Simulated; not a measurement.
Competing hops of interstitial P in zinc-blende GaP, charge state -1

Defect migration in zinc-blende GaP: interstitial P, charge state -1. All values below come from PBE, PAW (plane waves to 420 eV).

Cell of 64 host sites held at the relaxed PBE lattice; one k-point at (0.250, 0.250, 0.250); Fermi-Dirac width 0.01 eV, spin-restricted; finite-size errors left in. Static, classical nuclei. The charge state is imposed; whether it is stable for some Fermi level was not computed. Sites that were not tried may lie lower. The order of the sites in energy changes with the mesh.

Barriers: single points on a 2×2×2 k-point mesh shifted by half a step at the bands' geometries (they differ from the bands' own by up to 0.05 eV, and are uncertain by about as much). The three direct jumps join the same two kinds of site, the third row in the opposite direction to the second and fourth, so they aren't three independent mechanisms.

```json
[
 {"Route": "a concerted move, in which P travels most (a rearrangement that moves the defect's centre by under 1 Å)", "Start site over the lowest site run (eV)": "0.00", "Hop (Å)": "0.58", "Forward barrier (eV)": "0.15", "Backward barrier (eV)": "0.15", "Neighbours at the start": "Ga at 2.28, Ga at 2.31; P at 2.14 Å", "Neighbours at the saddle": "Ga at 2.21, 2 Ga at 2.75; P at 2.16, P at 2.78 Å", "Saddle order": "first order", "Forward, on the band's own sampling (eV)": "0.17"},
 {"Route": "a direct jump of one P atom (a rearrangement that moves the defect's centre by under 1 Å)", "Start site over the lowest site run (eV)": "0.00", "Hop (Å)": "1.53", "Forward barrier (eV)": "0.40", "Backward barrier (eV)": "0.40", "Neighbours at the start": "Ga at 2.28, Ga at 2.31; P at 2.14 Å", "Neighbours at the saddle": "Ga at 2.25, Ga at 2.27; P at 2.09 Å", "Saddle order": "first order", "Forward, on the band's own sampling (eV)": "0.35"},
 {"Route": "a direct jump of one P atom (a rearrangement that moves the defect's centre by under 1 Å)", "Start site over the lowest site run (eV)": "0.01", "Hop (Å)": "1.52", "Forward barrier (eV)": "0.39", "Backward barrier (eV)": "0.39", "Neighbours at the start": "Ga at 2.25, Ga at 2.35; P at 2.19 Å", "Neighbours at the saddle": "Ga at 2.25, Ga at 2.27; P at 2.09 Å", "Saddle order": "first order", "Forward, on the band's own sampling (eV)": "0.41"},
 {"Route": "a direct jump of one P atom (a rearrangement that moves the defect's centre by under 1 Å)", "Start site over the lowest site run (eV)": "0.00", "Hop (Å)": "1.53", "Forward barrier (eV)": "0.40", "Backward barrier (eV)": "0.39", "Neighbours at the start": "Ga at 2.28, Ga at 2.31; P at 2.14 Å", "Neighbours at the saddle": "Ga at 2.25, Ga at 2.27; P at 2.10 Å", "Saddle order": "first order", "Forward, on the band's own sampling (eV)": "0.35"}
]
```

Paths come from climbing-image nudged elastic band runs. Of the routes that converged and passed our checks, the lowest saddle point lies 0.15 eV above the lowest of the sites run (a concerted move, in which P travels most (a rearrangement that moves the defect's centre by under 1 Å)); both sites run are split interstitials, in which two P atoms share a site, and other sites and routes may lie lower. 

The whole set of runs took roughly 6 core-hours.
